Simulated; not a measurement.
Defect migration in ZrAl3 (Pm-3m): Al vacancy, neutral cell. These are PBE, PAW (plane waves to 420 eV) values and carry that method's errors.

Cell of 32 host sites held at the relaxed PBE lattice; a 2×2×2 k-point mesh shifted by half a step; Fermi-Dirac width 0.10 eV, spin-restricted; finite-size errors left in. No zero-point or tunnelling terms. The host's phase is taken as given; its stability against other phases was not computed. Forms of the defect that were not tried may lie lower.

Barriers: single points on a 4×4×4 k-point mesh shifted by half a step at the bands' geometries (they differ from the bands' own by up to 0.23 eV, and are uncertain by about as much).

A. one Zr neighbour of the other sublattice jumps into the vacancy and becomes an antisite; the atom moves 2.71 Å along (0.00, 0.47, 0.47) of the unit cell; from a vacant Al site with 12 nearest neighbours to a vacant Zr site with 12 nearest neighbours, Zr on the Al site 2.90 Å away; the moving atom starts with neighbours 4 Al at 2.87, 5 Al at 2.89, 2 Al at 2.90 Å and ends with 4 Al at 2.83, 4 Al at 2.96; 2 Zr at 3.01, Zr at 3.16 Å; saddle order not checked, on a symmetry element.
B. one Al atom jumps into the vacancy from a nearby Al site; the atom moves 2.76 Å along (0.48, -0.48, 0.00) of the unit cell; the moving atom starts with neighbours 2 Al at 2.84, 2 Al at 2.90, 2 Al at 2.93, Al at 2.97; 2 Zr at 2.87, 2 Zr at 2.94 Å and ends with 2 Al at 2.84, 2 Al at 2.90, 2 Al at 2.94, Al at 2.97; 2 Zr at 2.87, 2 Zr at 2.94 Å; saddle order not checked, on a symmetry element.

A band can be held on a symmetry element, so unchecked saddle points there may be too high.

Order them by forward barrier (lowest first) at the level PBE, PAW.

B (0.89 eV), A (2.15 eV)
